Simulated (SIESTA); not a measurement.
Energy from pressure between two volumes: KCl (I4mm, 2 atoms in the cell)

```xyz
2
Lattice="0.0000 3.1356 3.1356 3.1356 0.0000 3.1356 3.1356 3.1356 0.0000" Properties=species:S:1:pos:R:3 pbc="T T T"
K      0.0000     0.0000     0.0500
Cl     3.1356     3.1356     3.1356
```

Level of theory: GGA PBE, numerical atomic orbitals TZP, PseudoDojo PBE standard norm-conserving potentials (rewritten from UPF to PSML) (SIESTA 5.4.2).

Settings: XC.functional = GGA; XC.authors = PBE; potentials = PseudoDojo PBE standard; PAO.BasisSize = TZP; PAO.EnergyShift = 0.01 Ry; MeshCutoff = 840 Ry; kgrid.MonkhorstPack = 4 4 4; OccupationFunction = FD; ElectronicTemperature = 20 meV; MaxSCFIterations = 150. This cutoff ends a ladder whose last two steps agree within 1 meV/atom.

The second cell is the first with its lattice scaled by 0.98, at the same fractional positions.

The starting cell has typed, rounded lattice constants, without a prior relaxation at this level. Its lattice was rescaled by up to half a per cent. One atom was moved a little off its site on purpose. Values carry the incompleteness of an atom-centred basis.

| cell | volume (Å³/atom) | pressure (GPa) | F less the first cell's (meV/atom) |
|---|---|---|---|
| first | 30.8281 | 1.40 | 0.00 |
| second | 29.0152 | 3.20 | ? |

Estimate the energy of the second cell from the pressures, and the bulk modulus between the two volumes.

With P = −dF/dV, the trapezoid gives ΔF ≈ −(P₁ + P₂)/2 · ΔV = −(2.300 GPa) · (-1.8129 Å³) = 26.03 meV/atom (1 eV/Å³ = 160.22 GPa). The modulus at fixed fractional positions is B = −ΔP/Δln V = 30 GPa, a mean over the interval; zero pressure lies outside it, so this is not the modulus at equilibrium. P(V) is curved, so the trapezoid lies high by about |ΔV|³·B·(1 + B′)/(12·V̄²) = 0.51 meV/atom for an assumed B′ = 4, which leaves 25.52 meV/atom. The runs gave 25.56 meV/atom, a miss of 0.04 meV/atom. Cases were kept where this miss is small, so the page shows the method and is no test of it.

Left out of this page: 11 runs of the series outside the window shown, repeating another row's setting, or not comparable.
